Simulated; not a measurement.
# Response to strain in BeS

Base system: BeS in the zinc blende structure (space group F-43m, No. 216; a = 4.8761 Å). Axes: x, y, z lie along the cube axes.

Strains are applied to the cell and any free atomic positions relax.

The values are results of PBE (plane waves to 420 eV, PAW, no SOC), not measurements.

Notes on the quantities. energy relative to the base: free energy F.

```json
[
 {"uniaxial strain ε_zz (%)": "-3", "energy relative to the base (meV/atom)": "6.5"},
 {"uniaxial strain ε_zz (%)": "-2.5", "energy relative to the base (meV/atom)": "4.5"},
 {"uniaxial strain ε_zz (%)": "-2", "energy relative to the base (meV/atom)": "?"},
 {"uniaxial strain ε_zz (%)": "-1.5", "energy relative to the base (meV/atom)": "1.6"},
 {"uniaxial strain ε_zz (%)": "-1", "energy relative to the base (meV/atom)": "0.7"},
 {"uniaxial strain ε_zz (%)": "-0.5", "energy relative to the base (meV/atom)": "0.2"},
 {"uniaxial strain ε_zz (%)": "0", "energy relative to the base (meV/atom)": "0.0"}
]
```

Task: Fit ΔE = Aε² + Bε³ (ε in %) to the rows shown and predict the withheld row.

Result: Least squares on the printed values gives A = 0.703 and B = -0.0066 meV/atom (largest residual 0.0 meV/atom); this predicts 2.9 meV/atom, and the run gives 2.9 meV/atom, in agreement.

No phonon test of stability was made.

The program is a first-principles code.
